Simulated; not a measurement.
Band offsets of SrHfO3 less SrTiO3 at a (001) junction, both in the cubic perovskite type (SrHfO3 held in this type, which need not be the stable form; untilted and non-polar, as the cell's symmetry holds it, where a distortion can lie lower) on the lattice of SrHfO3, plain interfaces, from a 5/5 superlattice relaxed at PBE. Every level ran on that geometry; hybrids on coarser meshes.

Methods: PBE (plane waves to 420 eV, PAW); HSE06 (plane waves to 420 eV, PAW). Geometries and values that name no level are of the first. No spin–orbit coupling; the runs are not spin-polarised; PBE gaps are too small against experiment. Its k-point mesh 6×6×1, Fermi–Dirac width 0.01 eV. HSE06 ran on meshes of its own (5×5×5, 4×4×1); its edges and gaps are taken over the mesh and over extra points off it, mostly where PBE has its edges.

```json
[
 {"level": "PBE", "valence offset (eV)": "-0.24", "conduction offset (eV)": "–", "alignment": "–"},
 {"level": "HSE06 edges, PBE line-up", "valence offset (eV)": "?", "conduction offset (eV)": "?", "alignment": "?"},
 {"level": "HSE06", "valence offset (eV)": "?", "conduction offset (eV)": "?", "alignment": "–"}
]
```

Task: Some entries are withheld; supply them.

Result: 
- HSE06 edges, PBE line-up, valence offset (eV): -0.26
- HSE06 edges, PBE line-up, conduction offset (eV): +2.01
- HSE06 edges, PBE line-up, alignment: type I
- HSE06, valence offset (eV): -0.20
- HSE06, conduction offset (eV): +2.07

Against the last row, PBE's valence offset differs by -0.04 eV (PBE less that row).
